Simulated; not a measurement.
Starting geometry of a relaxation of a model of amorphous In₉Ga₉Zn₉O₃₈Sn, as a machine-learned potential (CHGNet) left it. It is a model cell: composition and starting density were chosen by hand, and all elements were melted together.

```
Ga9In9SnZn9O38
1.0
    9.42045     0.00000     0.00000
    0.00000     9.42045     0.00000
    0.00000     0.00000     9.42045
In Ga Zn O Sn
9 9 9 38 1
Direct
  0.44604   0.19180   0.67987
  0.07060   0.68816   0.64788
  0.69530   0.71952   0.45373
  0.43857   0.77724   0.73172
  0.97823   0.66823   0.27749
  0.91894   0.53713   0.97680
  0.68355   0.48108   0.75659
  0.21103   0.32214   0.45023
  0.76848   0.96003   0.22984
  0.54374   0.03904   0.98460
  0.89230   0.03840   0.56057
  0.38044   0.45234   0.91749
  0.25792   0.75406   0.02023
  0.13895   0.99912   0.24532
  0.90427   0.26135   0.25114
  0.85629   0.15967   0.90222
  0.63191   0.33920   0.08273
  0.19442   0.01032   0.88389
  0.09779   0.31318   0.77343
  0.29338   0.21634   0.07900
  0.90059   0.40288   0.53986
  0.17753   0.46852   0.14765
  0.22544   0.98356   0.56735
  0.58805   0.36539   0.41767
  0.58380   0.69629   0.08026
  0.46302   0.02931   0.36850
  0.77099   0.83707   0.79696
  0.96253   0.44203   0.18296
  0.95132   0.20752   0.44306
  0.75324   0.72898   0.20984
  0.03737   0.90834   0.59071
  0.21727   0.19236   0.63328
  0.43803   0.37019   0.09214
  0.53306   0.55988   0.41557
  0.51973   0.83495   0.39752
  0.68231   0.51649   0.98918
  0.05444   0.13573   0.87515
  0.90029   0.62003   0.48056
  0.08785   0.45047   0.61582
  0.26879   0.92247   0.36983
  0.20684   0.52778   0.34228
  0.59288   0.86019   0.92293
  0.80786   0.03700   0.74636
  0.71073   0.31536   0.25705
  0.21323   0.82663   0.82556
  0.38740   0.69551   0.16360
  0.37319   0.11561   0.90553
  0.42562   0.97882   0.64097
  0.09037   0.65968   0.07624
  0.22200   0.94806   0.07466
  0.19667   0.39018   0.95433
  0.39658   0.64348   0.90738
  0.28838   0.68995   0.58194
  0.91219   0.68329   0.80974
  0.43215   0.22859   0.44347
  0.56241   0.04558   0.17917
  0.88519   0.12118   0.11061
  0.98292   0.89126   0.27294
  0.65525   0.20049   0.93913
  0.71205   0.34726   0.58636
  0.16656   0.20102   0.24517
  0.47124   0.39604   0.75556
  0.75295   0.95520   0.45434
  0.88476   0.35821   0.84317
  0.64539   0.69488   0.68241
  0.36195   0.69173   0.37837
```

These are PBE, scalar-relativistic without spin-orbit coupling (plane waves to 420 eV, PAW) values and carry that method's errors. Sampling: the zone centre alone; Fermi-Dirac width 0.02 eV; no spin polarisation. The cell may change its shape at fixed volume.

Cut-offs for bonds: In-In 3.12 Å, In-Ga 2.90 Å, In-Zn 2.90 Å, In-O 2.54 Å, In-Sn 3.09 Å, Ga-Ga 2.68 Å, Ga-Zn 2.68 Å, Ga-O 2.36 Å, Ga-Sn 2.87 Å, Zn-Zn 2.68 Å, Zn-O 2.62 Å, Zn-Sn 2.87 Å, O-O 1.58 Å, O-Sn 2.46 Å, Sn-Sn 3.06 Å. Two cations that share two anions don't count as bonded, nor two that share one unless they lie closer than In-In 3.04 Å, In-Ga 2.82 Å, In-Zn 2.82 Å, In-Sn 3.01 Å, Ga-Ga 2.61 Å, Ga-Zn 2.61 Å, Ga-Sn 2.79 Å, Zn-Zn 2.61 Å, Zn-Sn 2.79 Å, Sn-Sn 2.97 Å.

What does the relaxation do?

The energy falls by 13 meV/atom in 30 steps, and the largest force component goes from 0.79 to 0.014 eV/Å. The calculation finished and met its thresholds. Stress components of up to 3.0 GPa stay. Mean coordination at one set of cut-offs (metal atoms count anions alone where O, N, F or Cl are present): In 5.33 to 5.33, Ga 4.22 to 4.33, Zn 4.33 to 4.56, O 3.45 to 3.53, Sn 6.00 to 6.00.

How do the atoms move (Å, apart from the cell's own change and a common shift)?


| atom | dx | dy | dz |
|---|---|---|---|
| O48 | -0.97 | -0.15 | 0.64 |
| O42 | 0.75 | 0.14 | 0.51 |
| O45 | -0.60 | -0.58 | 0.09 |
| Ga18 | -0.39 | -0.42 | -0.58 |
| O35 | -0.28 | 0.07 | 0.67 |
| O47 | 0.48 | 0.02 | 0.06 |
| In4 | -0.19 | -0.20 | -0.40 |
| O53 | -0.32 | 0.12 | -0.29 |
| Zn23 | -0.17 | -0.09 | -0.37 |
| O54 | -0.34 | -0.17 | -0.13 |
| O59 | 0.31 | 0.11 | 0.23 |
| O50 | -0.05 | 0.06 | -0.38 |
| Ga10 | 0.30 | 0.09 | 0.17 |
| Ga14 | -0.05 | 0.07 | -0.35 |
| Zn22 | -0.10 | -0.30 | -0.07 |
| O31 | -0.01 | 0.15 | 0.28 |
| O40 | 0.02 | 0.13 | -0.29 |
| In1 | -0.27 | -0.09 | 0.14 |
| Zn20 | 0.11 | -0.15 | -0.24 |
| O61 | 0.22 | 0.09 | -0.17 |
| O55 | 0.11 | -0.10 | 0.25 |
| O46 | 0.10 | 0.25 | -0.06 |
| O56 | 0.16 | -0.06 | 0.19 |
| O57 | 0.22 | -0.05 | 0.07 |
| O52 | 0.06 | 0.19 | -0.10 |
| O30 | -0.01 | -0.08 | 0.21 |
| O51 | 0.17 | -0.04 | -0.13 |
| O41 | 0.11 | -0.08 | -0.16 |
| Ga17 | 0.02 | 0.18 | 0.10 |
| In2 | -0.19 | -0.05 | 0.00 |
| In9 | 0.16 | -0.08 | -0.07 |
| O60 | 0.11 | 0.15 | 0.01 |
| O32 | -0.07 | 0.01 | -0.16 |
| O65 | -0.14 | 0.09 | 0.04 |
| O36 | 0.10 | 0.12 | 0.05 |
| O64 | 0.15 | 0.06 | 0.02 |
| Zn24 | 0.01 | -0.02 | 0.16 |
| Ga15 | -0.15 | 0.01 | 0.06 |
| O49 | 0.05 | -0.09 | 0.12 |
| In8 | 0.13 | 0.02 | -0.08 |
| Ga16 | 0.14 | 0.06 | 0.02 |
| Ga12 | 0.11 | 0.09 | -0.01 |
| O58 | 0.13 | -0.01 | 0.06 |
| Sn66 | -0.02 | 0.01 | -0.14 |
| O44 | -0.03 | 0.08 | 0.11 |
| In7 | 0.08 | 0.07 | 0.08 |
| O33 | 0.07 | 0.10 | -0.01 |
| In6 | 0.05 | 0.11 | 0.02 |
| Zn25 | 0.07 | 0.09 | 0.05 |
| Zn27 | -0.11 | 0.05 | -0.02 |
| In3 | -0.10 | 0.03 | 0.05 |
| O43 | -0.07 | 0.10 | -0.02 |
| O34 | -0.06 | 0.02 | -0.10 |
| O37 | 0.05 | -0.06 | -0.08 |
| Zn21 | 0.08 | -0.01 | 0.07 |
| In5 | -0.03 | -0.07 | 0.06 |
| O62 | 0.08 | 0.03 | -0.01 |
| O38 | -0.05 | 0.05 | 0.04 |
| Ga13 | -0.03 | -0.04 | -0.06 |
| Ga11 | -0.07 | 0.04 | 0.01 |
| Zn19 | 0.06 | 0.02 | -0.03 |
| O63 | 0.03 | -0.02 | -0.05 |
| Zn26 | 0.01 | -0.01 | -0.06 |
| O39 | 0.03 | 0.02 | -0.05 |
| O28 | -0.03 | -0.04 | 0.03 |
| O29 | 0.00 | -0.01 | -0.03 |
